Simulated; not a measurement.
**GaAs: alloy series**

The reference is GaAs in the zinc blende structure (space group F-43m, No. 216).

GaAs is taken in the cubic space group F-43m (No. 216), the zinc blende structure, Pearson symbol cF8. Cell: a = 5.746 Å, b = 5.746 Å, c = 5.746 Å, α = 90.00°, β = 90.00°, γ = 90.00°. As on 4c is coordinated by 4 Ga at 2.488 Å (tetrahedral). Ga on 4a is coordinated by 4 As at 2.488 Å (tetrahedral). (Neighbours: up to the widest gap in distance over summed covalent radii, below 1.35, at either atom; cation-cation and far metal-metal contacts left out.)
(The calculation used a cell of 2 atoms; values per cell refer to that cell.)

The other end (x = 1) is GaP in the zinc blende structure (space group F-43m, No. 216): 20.87 Å³/atom, gap 1.58 eV.

P replaces a fraction x of As; each row is one arrangement (x, atoms in the cell, starting space group or random), fully relaxed.

All numbers come from PBE (PAW; 420 eV plane waves; without spin-orbit coupling).

| P fraction x | band gap (eV) |
|---|---|
| 0 | 0.16 |
| 0.25 (Amm2, 8 atoms) | 0.44 |
| 0.667 (I-4m2, 6 atoms) | ? |
| 0.75 (P-4m2, 8 atoms) | 1.16 |
| 0.75 (I-42m, 8 atoms) | 1.20 |
| 1 | 1.58 |

Question: Fit E_g(x) = (1 − x) E_g(0) + x E_g(1) − b x(1 − x) with the ends held to the rows shown and predict the withheld row.

Answer: Least squares on the printed values gives b = 0.29 eV (largest residual 0.03 eV); this predicts a gap of 1.04 eV, against 1.11 eV from the straight line alone, and the run gives 1.04 eV, in agreement with the fit.

Each cell is one ordered arrangement of few atoms, which overstates ordering effects compared with a random alloy. Stability against distortions was not tested. A zero or small gap of GaAs can be the functional's error rather than a property of the material.
